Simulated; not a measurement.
## Fe under a change: x(Cr) = 0.5, 4 atoms, Imma

The reference is Fe in the bcc (W type) structure (space group Im-3m, No. 229; a = 2.832 Å; ferromagnetic).

The other end (x = 1) is Cr in the bcc (W type) structure (space group Im-3m, No. 229; non-magnetic): 11.55 Å³/atom, gap zero.

Perturbation: Cr replaces 50.0 % of the Fe, ordered in a cell of 4 atoms (starting symmetry Imma) and fully relaxed.

Calculations: PBE, no spin-orbit coupling. k-mesh 14×14×14 (Γ-centred); smearing 0.05 eV (Fermi–Dirac), for the changed cell.

```json
{
  "shortest_interatomic_distance": "234.5 pm (base 245.2 pm)",
  "band_gap": "zero (base zero)",
  "magnetic_state": "ferromagnetic (base ferromagnetic)",
  "largest_site_moment": "1.97 μB (base 2.22 μB)",
  "mixing_energy": "+0.13 eV/atom (to 0.01 eV only: unlike meshes or grids)"
}
```

Final structure:

```
CELL_PARAMETERS angstrom
     -1.43088     2.03025     3.94405
      1.43088    -2.03025     3.94405
      1.43088     2.03025    -3.94405
ATOMIC_POSITIONS crystal
  Fe 0.12807 0.87807 0.25000
  Cr 0.61777 0.36777 0.25000
  Fe 0.87193 0.12193 0.75000
  Cr 0.38223 0.63223 0.75000
```

Other magnetic orders, which the real material may have, were not ruled out. Each cell is one ordered arrangement of few atoms, which overstates ordering effects compared with a random alloy. Whether these cells are dynamically stable was not tested. Seeded moments were not kept for Fe → Cr. Spin-polarised in the final run: CrFe and base; the other runs are not. Real Cr is antiferromagnetic at low temperature and ambient pressure, an order that this cell doesn't hold.
